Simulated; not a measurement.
A 73-atom cell of Ag interstitial in alpha quartz, charge +1, off equilibrium (a step of a relaxation). Method: PBE, PAW (plane waves to 420 eV). 2×2×2 Γ-centred k-points, no spin polarisation. The relaxation began from host sites, with small random moves. Other starts of this defect can end lower.

```
73
Lattice="10.042 0.000 0.000 -5.021 8.697 0.000 0.000 0.000 11.019" Properties=species:S:1:pos:R:3 pbc="T T T"
Si    -1.202     2.075     1.830
Si     2.423    -0.032     3.714
Si     1.316     2.272    -0.008
O     -1.065     3.243     2.966
O      0.247     1.795     1.127
O      1.429     1.056     4.357
O      0.860     3.643     4.755
O      3.285     0.679     2.518
O      2.747     2.544     0.699
Si    -1.197     2.080     7.350
Si     2.390    -0.008     9.186
Si     1.335     2.238     5.468
O     -1.076     3.235     8.470
O      0.235     1.804     6.644
O      1.440     1.120     9.884
O      0.826     3.660    10.322
O      3.376     0.657     8.084
O      2.798     2.521     6.183
Si    -3.707     6.420     1.845
Si    -0.123     4.354     3.676
Si    -1.204     6.621    -0.004
O     -3.581     7.577     2.969
O     -2.266     6.155     1.139
O     -1.074     5.468     4.379
O     -1.684     8.054     4.839
O      0.825     5.034     2.549
O      0.236     6.892     0.700
Si    -3.715     6.417     7.350
Si    -0.120     4.355     9.188
Si    -1.152     6.658     5.488
O     -3.577     7.586     8.485
O     -2.259     6.149     6.641
O     -1.064     5.456     9.892
O     -1.681     8.003    10.322
O      0.829     5.040     8.043
O      0.244     6.877     6.272
Si     3.869     2.113     1.839
Si     7.359     0.006     3.651
Si     6.336     2.284     0.004
O      3.974     3.187     2.992
O      5.293     1.827     1.085
O      6.409     1.105     4.408
O      5.825     3.613     4.836
O      8.352     0.688     2.545
O      7.771     2.541     0.699
Si     3.814     2.131     7.347
Si     7.414     0.009     9.183
Si     6.318     2.232     5.546
O      3.947     3.241     8.470
O      5.322     1.789     6.639
O      6.455     1.118     9.885
O      5.857     3.662    10.310
O      8.358     0.699     8.055
O      7.767     2.550     6.219
Si     1.306     6.424     1.839
Si     4.952     4.346     3.708
Si     3.824     6.633     0.003
O      1.421     7.546     3.009
O      2.756     6.156     1.138
O      3.957     5.511     4.410
O      3.338     7.999     4.809
O      5.846     5.034     2.549
O      5.258     6.901     0.707
Si     1.313     6.413     7.342
Si     4.899     4.341     9.180
Si     3.824     6.632     5.514
O      1.444     7.586     8.469
O      2.760     6.157     6.642
O      3.957     5.464     9.892
O      3.336     8.002    10.306
O      5.853     5.038     8.060
O      5.261     6.890     6.223
Ag     4.139     1.623     4.613
```

Problem. Which atoms (counted from 1) feel the largest forces, and how much energy is released by the end of this relaxation?

Solution. 
| atom | Fx | Fy | Fz | size (eV/Å) |
|---|---|---|---|---|
| Si48 | 4.59 | 2.34 | -0.23 | 5.15 |
| O50 | -3.25 | -0.59 | 3.40 | 4.74 |
| Si2 | -2.81 | -0.83 | -3.36 | 4.46 |
| Si46 | 1.19 | -3.36 | 2.59 | 4.41 |
| Si37 | -1.56 | -2.23 | -3.40 | 4.35 |
| O60 | 1.17 | -3.00 | -2.10 | 3.84 |
Relaxation lowers the energy by 2.65 eV.
